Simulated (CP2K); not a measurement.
# How far to go with the k-point mesh: P (Cm, 4 atoms in the cell)

```xyz
4
Lattice="5.4677 0.0000 0.0000 -4.4758 3.1405 0.0000 0.0000 0.0000 4.3581" Properties=species:S:1:pos:R:3 pbc="T T T"
P     -3.4645     2.8211     4.0568
P     -0.5153     1.8897     1.8278
P      1.5072     1.2509     2.5303
P      4.4564     0.3194     0.3513
```

Computed with CP2K with PBE, GPW, DZVP-MOLOPT-SR-GTH basis, GTH-PBE potentials (GTH_POTENTIALS).

Base settings: CUTOFF = 400 Ry; REL_CUTOFF = 50 Ry; SMEAR/METHOD = FERMI_DIRAC; ELECTRONIC_TEMPERATURE = 580.23 K; KPOINTS/SCHEME = MONKHORST-PACK 4 4 3; GAMMA_CENTERED = T; XC_FUNCTIONAL = PBE; P/BASIS_SET = DZVP-MOLOPT-SR-GTH-q5; P/POTENTIAL = GTH-PBE-q5; METHOD = GPW.

Moved along: GAMMA_CENTERED.

The second cell is the first with its lattice scaled by 0.98.

Only quantities that move along the ladder and can be compared are tabulated.

The starting cell has typed, rounded lattice constants, without a prior relaxation at this level. Its lattice was rescaled by up to half a per cent. One atom was moved a little off its site on purpose. Values carry the incompleteness of an atom-centred basis. In the base run, with a pressure of about 3 GPa the cell is away from its equilibrium volume at this level.

Steps (KPOINTS/SCHEME): MONKHORST-PACK 2 2 2; MONKHORST-PACK 3 3 2; MONKHORST-PACK 3 3 3; MONKHORST-PACK 4 4 3; MONKHORST-PACK 5 5 3; MONKHORST-PACK 5 5 4; MONKHORST-PACK 6 6 4; MONKHORST-PACK 6 6 5; MONKHORST-PACK 7 7 5; MONKHORST-PACK 7 7 6; MONKHORST-PACK 8 8 6; MONKHORST-PACK 9 9 7; MONKHORST-PACK 10 10 7; MONKHORST-PACK 11 11 8; MONKHORST-PACK 12 12 9; MONKHORST-PACK 14 14 10; MONKHORST-PACK 15 15 11; MONKHORST-PACK 17 17 12; MONKHORST-PACK 18 18 13.

Task: What is the coarsest KPOINTS/SCHEME that holds the pressure within 0.5 GPa of the last step, with all finer ones?

Result: MONKHORST-PACK 4 4 3; the step before is off by 0.90 GPa.

Task: What is the coarsest KPOINTS/SCHEME that holds the energy of the compressed cell less the first within 2 meV/atom of the last step, with all finer ones?

Result: MONKHORST-PACK 4 4 3; the step before is off by 5.8 meV/atom.

Task: What is the coarsest KPOINTS/SCHEME that holds the free energy within 5 meV/atom of the last step, with all finer ones?

Result: MONKHORST-PACK 6 6 4; the step before is off by 7.1 meV/atom.

| KPOINTS/SCHEME | free energy less the last step's (meV/atom) | energy of the compressed cell less the first (meV/atom) | pressure (GPa) | largest difference of a force vector from the last step's (eV/Å) |
|---|---|---|---|---|
| MONKHORST-PACK 2 2 2 | 298.30 | 56.86 | 5.32 | 0.432 |
| MONKHORST-PACK 3 3 2 | 53.89 | 46.75 | 3.99 | 0.374 |
| MONKHORST-PACK 3 3 3 | 82.60 | 49.09 | 4.31 | 0.211 |
| MONKHORST-PACK 4 4 3 | 28.57 | 43.67 | 3.48 | 0.074 |
| MONKHORST-PACK 5 5 3 | 15.14 | 43.25 | 3.50 | 0.077 |
| MONKHORST-PACK 5 5 4 | 7.05 | 44.04 | 3.57 | 0.046 |
| MONKHORST-PACK 6 6 4 | 2.92 | 43.73 | 3.49 | 0.031 |
| MONKHORST-PACK 6 6 5 | 2.21 | 43.39 | 3.44 | 0.029 |
| MONKHORST-PACK 7 7 5 | 1.57 | 43.51 | 3.43 | 0.027 |
| MONKHORST-PACK 7 7 6 | 1.26 | 43.47 | 3.43 | 0.014 |
| MONKHORST-PACK 8 8 6 | 0.70 | 43.14 | 3.42 | 0.008 |
| MONKHORST-PACK 9 9 7 | 0.08 | 43.05 | 3.40 | 0.011 |
| MONKHORST-PACK 10 10 7 | 0.10 | 43.13 | 3.40 | 0.008 |
| MONKHORST-PACK 11 11 8 | 0.06 | 43.14 | 3.40 | 0.004 |
| MONKHORST-PACK 12 12 9 | -0.05 | 43.21 | 3.40 | 0.004 |
| MONKHORST-PACK 14 14 10 | -0.01 | 43.27 | 3.41 | 0.002 |
| MONKHORST-PACK 15 15 11 | -0.02 | 43.30 | 3.41 | 0.001 |
| MONKHORST-PACK 17 17 12 | -0.01 | 43.29 | 3.41 | 0.001 |
| MONKHORST-PACK 18 18 13 | 0.00 | 43.32 | 3.42 | 0.000 |

The energy difference between the two cells stays within 1 meV/atom of the last step's from MONKHORST-PACK 4 4 3 on, the total only from MONKHORST-PACK 8 8 6 on: much of the error is common to both cells and cancels.
